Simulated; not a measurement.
Base system: ZnInGaO4 (space group R3m, No. 160; a = 3.356 Å, c = 26.114 Å (hexagonal axes)). This is an ordered model with Ga and Zn in separate layers; in the real crystal they share one site at random.

Computed with an electronic-structure code, PBE, PAW, cutoff 420 eV, no spin-orbit coupling, earlier PAW set.

For the base:

| Property | Result |
|---|---|
| Gap character | direct at Γ |
| Gap between the host's bands | 1.11 eV |

Now apply this change: electron doping at 2.0×10^21 cm⁻³ (0.170 per cell), with a uniform compensating background at fixed cell, the atoms relaxed, and a 300 K Fermi–Dirac width.

### Question
What does the calculation give for the gap character after the change?

### Answer
The gap character is still direct at Γ.

### Question
How does this affect the gap between the host's bands?

### Answer
The gap between the host's bands falls by 0.03 eV, from 1.11 eV to 1.08 eV.

### Question
How does this affect the Fermi level from band edge?

### Answer
The Fermi level relative to the doped band's edge (positive inside the band; to 0.05 eV) amounts to +1.65 eV.

Carriers are added with a uniform compensating background; total energy and stress of such cells depend on the potential's zero and are not compared; many-body gap narrowing is missing at this level. No phonon test of stability was made.
